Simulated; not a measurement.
# A computed series for CdGeAs2: point defects

Start from an 8-atom supercell of CdGeAs₂ in the chalcopyrite structure (space group I-42d, No. 122) at its relaxed geometry.

```
CELL_PARAMETERS angstrom
     -2.99061     2.99061     5.64915
      2.99061    -2.99061     5.64915
      5.98122     0.00000     0.00000
ATOMIC_POSITIONS crystal
  Cd 0.75000 0.75000 0.50000
  Cd 0.00000 0.00000 0.00000
  Ge 0.25000 0.25000 0.50000
  Ge 0.50000 0.50000 0.00000
  As 0.15368 0.59632 0.52868
  As 0.59632 0.15368 0.47132
  As 0.37500 0.87500 0.97132
  As 0.87500 0.37500 0.02868
```

One neutral defect a cell, atoms relaxed at fixed cell.

Level of theory: r2SCAN, PAW, 500 eV (no spin-orbit coupling).

```json
[
 {"change": "perfect supercell", "energy gained by relaxation": "–", "pressure": "0.0 GPa", "largest displacement of a host atom from its site in the perfect cell": "–"},
 {"change": "Ga on a Ge site, symmetric start", "energy gained by relaxation": "0.01 eV", "pressure": "-0.2 GPa", "largest displacement of a host atom from its site in the perfect cell": "0.02 Å"},
 {"change": "Cd on a Ge site (antisite), symmetric start", "energy gained by relaxation": "0.40 eV", "pressure": "3.0 GPa", "largest displacement of a host atom from its site in the perfect cell": "0.14 Å"},
 {"change": "As vacancy, symmetric start", "energy gained by relaxation": "0.48 eV", "pressure": "-1.5 GPa", "largest displacement of a host atom from its site in the perfect cell": "0.51 Å"},
 {"change": "Ge on a Cd site (antisite)", "energy gained by relaxation": "–", "pressure": "0.8 GPa", "largest displacement of a host atom from its site in the perfect cell": "0.13 Å"}
]
```

The cell is small, so the values are those of an ordered compound at a high defect concentration; dilute-limit values will differ. The mesh was chosen for an insulator and is coarse for any defect cell without a gap. Defects with a symmetric start kept the site's symmetry and may sit on a saddle; the others started slightly shaken. Starting moments died away, wholly or in part, for Ga on a Ge site, Cd on a Ge site (antisite), As vacancy and Ge on a Cd site (antisite); another magnetic solution may exist.
